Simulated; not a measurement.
# Defect calculation: V_Ru+Al_Ru in hcp Ru

Computed with PBE, PAW (plane waves to 420 eV). Cell and caveats: 48-site cell; 4×4×4 shifted k-points; start: the Ru site; Ru 2.66 Å away; not converged in cell size; the relaxation kept the symmetry of the starting site; relaxed from one start, so a lower configuration may exist; flagged in the runs: a host that isn't quite at rest in this cell.

Neighbours after relaxation, in Å: of the emptied site: Al 2.59, Ru 2.63, Ru 2.63, Ru 2.65, Ru 2.65, Ru 2.65, Ru 2.71, Ru 2.71 (the shell may go on); of the Al atom: Ru 2.64, Ru 2.64, Ru 2.68, Ru 2.68, Ru 2.71, Ru 2.73, Ru 2.73, Ru 2.75 (the shell may go on).

Formation energies E_f are those of the neutral cell. Chemical conditions: impurity bounded by its compound with the host (Δμ(Ru) = 0.00 eV, Δμ(Al) = -1.28 eV, bounded by AlRu (Pm-3m); only phases computed here count, gases as isolated molecules at 0 K). Reference phases: Al: fcc Al, Ru: hcp Ru.

```
charge         moment (μB)  largest move off a lattice site (Å)  E_f, impurity bounded by its compound with the host (eV)
------  ------------------  -----------------------------------  --------------------------------------------------------
0       not spin-polarised                                 0.07                                                      3.16
```

Flagged in the runs: a host that isn't quite at rest in this cell.

All states together cost roughly 60 core-minutes.
